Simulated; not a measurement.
Results of PBE0 (plane waves, PAW) for antifluorite Li2Se.

Numerical settings: plane-wave cutoff 460 eV, 8×8×8 k mesh, Fermi–Dirac smearing 0.01 eV, scalar-relativistic PAW data made under PBE.

Computed at the level's own relaxed cell.

### Question
What does this level give for the band gap, bulk modulus B0, volume per atom and pressure derivative B′ of the bulk modulus?

### Answer

- band gap = 4.48 eV (on the SCF k mesh) (indirect)
- bulk modulus B0 = 35.8 GPa
- volume per atom = 17.73 Å³/atom
- pressure derivative B′ of the bulk modulus = 3.8

Measured, for comparison: equilibrium volume per atom 18.02 Å³/atom (temperature not stated, no zero-point or thermal correction; as tabulated in Syrotyuk et al. (2015), arXiv:1510.06546). Computed (rounded) less measured: equilibrium volume per atom -1.6 %. A static lattice is as a rule a little smaller and stiffer than an uncorrected measurement, which narrows the difference in the equilibrium volume per atom and would widen misses of the other sign.

Spin–orbit coupling is not included.

Computed values are for the static lattice.

The program is a first-principles code.
